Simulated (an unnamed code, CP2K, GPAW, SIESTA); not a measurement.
**AgNO₃ (R3m, 5 atoms in the cell) computed with different codes at matched settings**

Band-structure calculation.

```
AgNO3
1.0
    2.52771     1.45938     2.80851
   -2.52771     1.45938     2.80851
    0.00000    -2.91875     2.80851
Ag N O
1 1 3
Direct
  0.99804   0.99804   0.99804
  0.57411   0.57411   0.57411
  0.43488   0.43488   0.85948
  0.85948   0.43488   0.43488
  0.43488   0.85948   0.43488
```

Shared settings, as the unnamed code writes them: kpoints.mp_grid.grid = 6 6 6; scf.occupations.method = fermi_dirac; scf.occupations.width = 0.0007 Ry. Potentials and cutoffs stand in the table.

```json
[
 {"code": "SIESTA", "model": "GGA PBEsol, numerical atomic orbitals DZP, PseudoDojo PBEsol standard norm-conserving potentials (rewritten from UPF to PSML)", "gap along the path (eV)": "1.48", "smallest direct gap (eV)": "2.10", "cutoff": "grid 350 Ry"},
 {"code": "GPAW", "model": "PBEsol, GPAW PAW datasets PBEsol (made by gpaw-setup)", "gap along the path (eV)": "1.60", "smallest direct gap (eV)": "2.18", "cutoff": "900 eV"},
 {"code": "unnamed code", "model": "PBEsol, PAW files made with PBE", "gap along the path (eV)": "2.07", "smallest direct gap (eV)": "2.68", "cutoff": "default"},
 {"code": "CP2K", "model": "PBEsol, GPW, DZVP-MOLOPT-PBE-GTH basis, GTH-PBE potentials (POTENTIAL_UZH)", "gap along the path (eV)": "1.52", "smallest direct gap (eV)": "2.14", "cutoff": "grid 500 Ry"}
]
```

The paths differ: the unnamed code's ran only from Γ over L to B1, while GPAW's covered many more lines of the zone. The short path misses the band edges: on its 6 × 6 × 6 mesh the unnamed code finds a gap of 1.62 eV, close to GPAW's 1.60 eV. The unnamed code's larger gaps in the table are therefore no measure of a difference between the codes.

SIESTA and CP2K use small atom-centred bases, whose incompleteness enters pressures, forces and empty levels differently from a plane-wave cutoff.

The starting cell comes from a database of computed structures (which also holds hypothetical and non-ambient phases and stackings), without a prior relaxation at this level. Its lattice was rescaled by a random factor within 2.5 % of one.

Left out of this page: Quantum ESPRESSO and FLEUR (not drawn, or without a comparable value).

Keys are those of the unnamed code.
